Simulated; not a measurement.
**A computed series for Ca3SbN: element substitutions**

Consider Ca$_{3}$SbN in the anti-perovskite structure (space group Pm-3m, No. 221; a = 4.8027 Å; a cell from a computed database, its experimental status unchecked).

Each row replaces one element on all its sites; cell and atoms are relaxed.

Calculations: Kohn–Sham DFT with the PBEsol functional, run with PAW and 420 eV plane waves, spin-orbit coupling left out.

```tsv
case	band gap	volume per atom
base	0.33 eV	22.16 Å³
Ca → K	zero	32.07 Å³
Ca → Sr	0.18 eV	27.02 Å³
N → B	zero	26.07 Å³
```

The magnetic state is the one reached from the starting moments; the real material's order can differ, and small cells can't hold many antiferromagnetic ones. Spin-orbit coupling, missing from the scalar runs, can matter with Sb. Stability against distortions was not tested. As relaxed here, K3SbN and Ca3BSb are hypothetical phases, not in the database extracts checked. For Sr3SbN in this form, whether it has been made was not checked. Spin-polarised in the final run: K3SbN; the other runs are not. The zero or small gap of Sr3SbN can change with the level of theory.
